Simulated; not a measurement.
Here is the system:

```
CELL_PARAMETERS angstrom
      5.59573     0.00000     0.00000
      0.00000     9.97237     0.00000
      0.00000     0.00000     3.18891
ATOMIC_POSITIONS crystal
  Cd 0.06022 0.32377 0.50000
  Cd 0.93978 0.67623 0.50000
  Cd 0.56022 0.17623 0.50000
  Cd 0.43978 0.82377 0.50000
  Sn 0.00000 0.00000 0.00000
  Sn 0.50000 0.50000 0.00000
  O  0.13431 0.80707 0.00000
  O  0.86569 0.19293 0.00000
  O  0.63431 0.69293 0.00000
  O  0.36569 0.30707 0.00000
  O  0.26282 0.53883 0.50000
  O  0.73718 0.46117 0.50000
  O  0.76282 0.96117 0.50000
  O  0.23718 0.03883 0.50000
```

No spin polarisation.

The values are results of PBEsol, PAW, 420 eV (no spin-orbit coupling), not measurements. Settings: 5×3×8 k-points, 0.05 eV Fermi–Dirac smearing.

Q: Predict the band gap, pressure, gap character and smallest direct gap.

A: 
- Band gap = 0.46 eV
- Pressure (mean of the normal stresses, compression positive) = -0.78 GPa
- Gap character = indirect, Z → Γ
- Smallest direct gap = 0.47 eV

The cells carry an imposed strain or load. No phonon test of stability was made. The cell was made from Cd$_{2}$SnO$_{4}$ (space group Pbam, No. 55) by this change: biaxial strain +0.44 %, plane normal [001], relaxed out of plane.
